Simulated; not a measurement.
# Several settings converged on O2 (C2/m, 2 atoms in the cell)

```xyz
2
Lattice="2.8657 -1.6707 0.0000 2.8657 1.6707 0.0000 -2.4065 0.0000 3.6653" Properties=species:S:1:pos:R:3 pbc="T T T"
O     -0.2285     0.0000     0.6202
O      3.5534     0.0000     3.0951
```

Base method: PBE (plane waves, PAW).

Base settings: basis.ecutwfc = 420 eV; kpoints.mp_grid.grid = 9 9 7; hamiltonian.xc = pbe; hamiltonian.pseudopotentials = {kind: paw} (the program's default PAW files); scf.occupations.method = fixed. No magnetic moments were set: the runs treat the crystal as non-magnetic, while the molecules in real solid oxygen at low pressure are spin triplets. The pressures and compression energies below belong to the non-magnetic state and show convergence, not the properties of real solid oxygen.

The count of work is k-points × plane waves × bands × iterations; it is no time. 

**The cutoff for other potential files**

Level: DFT, PBE, plane waves, harder PAW files (source: dft).

In this ladder: hamiltonian.pseudopotentials = {kind: paw, source: dft}.

The second cell is the first with its lattice scaled by 0.98.

The mesh stays at the base's, so the ladder's end is converged at best in this setting alone.

The first pressure column holds the program's estimate of the finite-basis (Pulay) stress, which hides part of the cutoff error; the other is without it.

Only quantities that move along the ladder and can be compared are tabulated.

```csv
basis.ecutwfc,free energy less the last step's (meV/atom),energy of the compressed cell less the first (meV/atom),pressure (GPa),pressure without the Pulay estimate (GPa),largest difference of a force vector from the last step's (eV/Å),count of work / last
420 eV,1811.07,-39.99,-7.62,-69.05,0.244,0.096
510 eV,522.44,-46.53,-8.53,-31.53,0.360,0.14
650 eV,57.81,-42.84,-7.76,-11.81,0.009,0.21
790 eV,3.70,-42.88,-7.77,-8.14,0.005,0.28
930 eV,0.59,-42.92,-7.78,-7.78,0.001,0.35
1115 eV,0.34,-42.92,-7.78,-7.79,0.000,0.46
1395 eV,0.19,-42.92,-7.78,-7.78,0.000,0.65
1860 eV,0.00,-42.93,-7.78,-7.78,0.000,1.0
```

Coarsest basis.ecutwfc that holds the pressure without the Pulay estimate within 0.5 GPa of the last step, with all finer ones: 790 eV, at 0.28 of the last step's count of work; the step before is off by 4.0 GPa.

Coarsest basis.ecutwfc that holds the pressure within 0.1 GPa of the last step, with all finer ones: 650 eV, at 0.21 of the last step's count of work; the step before is off by 0.76 GPa.

Coarsest basis.ecutwfc that holds the energy of the compressed cell less the first within 0.2 meV/atom of the last step, with all finer ones: 650 eV, at 0.21 of the last step's count of work; the step before is off by 3.6 meV/atom.

The energy difference between the two cells stays within 1 meV/atom of the last step's from 650 eV on, the total only from 930 eV on: much of the error is common to both cells and cancels.

At the lowest cutoff the pressure without the Pulay estimate lies 61.3 GPa under the last step's, the usual sign of Pulay stress in an incomplete plane-wave basis.

**The cutoff for other potential files**

Level: DFT, PBE, plane waves, norm-conserving files (source: dft).

In this ladder: hamiltonian.pseudopotentials = {kind: nc, source: dft}.

The second cell is the first with its lattice scaled by 0.98.

The mesh stays at the base's, so the ladder's end is converged at best in this setting alone.

The first pressure column holds the program's estimate of the finite-basis (Pulay) stress, which hides part of the cutoff error; the other is without it.

Only quantities that move along the ladder and can be compared are tabulated.

```csv
basis.ecutwfc,free energy less the last step's (meV/atom),energy of the compressed cell less the first (meV/atom),pressure (GPa),pressure without the Pulay estimate (GPa),largest difference of a force vector from the last step's (eV/Å),count of work / last
560 eV,5650.99,-58.80,-8.47,-136.14,0.167,0.11
680 eV,2241.98,-22.79,-4.88,-84.66,1.840,0.14
870 eV,320.59,-38.22,-7.30,-27.23,0.173,0.20
1055 eV,24.81,-41.33,-7.53,-10.17,0.010,0.28
1240 eV,1.35,-41.34,-7.52,-7.58,0.003,0.35
1490 eV,0.80,-41.35,-7.52,-7.55,0.002,0.47
1860 eV,0.46,-41.36,-7.52,-7.53,0.001,0.65
2480 eV,0.00,-41.37,-7.52,-7.53,0.000,1.0
```

Coarsest basis.ecutwfc that holds the pressure within 0.2 GPa of the last step, with all finer ones: 1055 eV, at 0.28 of the last step's count of work; the step before is off by 0.22 GPa.

Coarsest basis.ecutwfc that holds the pressure without the Pulay estimate within 0.5 GPa of the last step, with all finer ones: 1240 eV, at 0.35 of the last step's count of work; the step before is off by 2.6 GPa.

Coarsest basis.ecutwfc that holds the free energy within 2 meV/atom of the last step, with all finer ones: 1240 eV, at 0.35 of the last step's count of work; the step before is off by 25 meV/atom.

The energy difference between the two cells stays within 1 meV/atom of the last step's from 1055 eV on, the total only from 1490 eV on: much of the error is common to both cells and cancels.

At the lowest cutoff the pressure without the Pulay estimate lies 129 GPa under the last step's, the usual sign of Pulay stress in an incomplete plane-wave basis.

**The density cutoff**

The second cell is the first with its lattice scaled by 0.98.

The mesh stays at the base's, so the ladder's end is converged at best in this setting alone.

Only quantities that move along the ladder and can be compared are tabulated.

```csv
basis.ecutrho_ratio,free energy less the last step's (meV/atom),energy of the compressed cell less the first (meV/atom),pressure (GPa),largest difference of a force vector from the last step's (eV/Å)
2,-7.72,-43.64,-6.95,0.010
3,0.14,-42.69,-7.75,0.000
4,0.01,-42.72,-7.73,0.000
5,0.01,-42.72,-7.73,0.000
6,0.01,-42.72,-7.73,0.000
8,0.00,-42.72,-7.73,0.000
10,0.00,-42.72,-7.73,0.000
12,0.00,-42.72,-7.73,0.000
16,0.00,-42.72,-7.73,0.000
```

Coarsest basis.ecutrho_ratio that holds the forces within 0.005 eV/Å of the last step, with all finer ones: 3; the step before is off by 0.010 eV/Å.

Coarsest basis.ecutrho_ratio that holds the pressure within 0.2 GPa of the last step, with all finer ones: 3; the step before is off by 0.78 GPa.

Coarsest basis.ecutrho_ratio that holds the free energy within 5 meV/atom of the last step, with all finer ones: 3; the step before is off by 7.7 meV/atom.

The energy difference between the two cells stays within 1 meV/atom of the last step's from 2 on, the total only from 3 on: much of the error is common to both cells and cancels.

On the base run: the starting cell comes from a database of computed structures (which also holds hypothetical and non-ambient phases and stackings), without a prior relaxation at this level. Its lattice was rescaled by up to half a per cent. One atom was moved a little off its site on purpose. That leaves the O–O bond stretched, and its pull adds to the negative pressure of about -8 GPa in the base run, which therefore doesn't show how far the cell is from its equilibrium volume. In the base run, forces exceed 1 eV/Å.

Keys are those of the program.
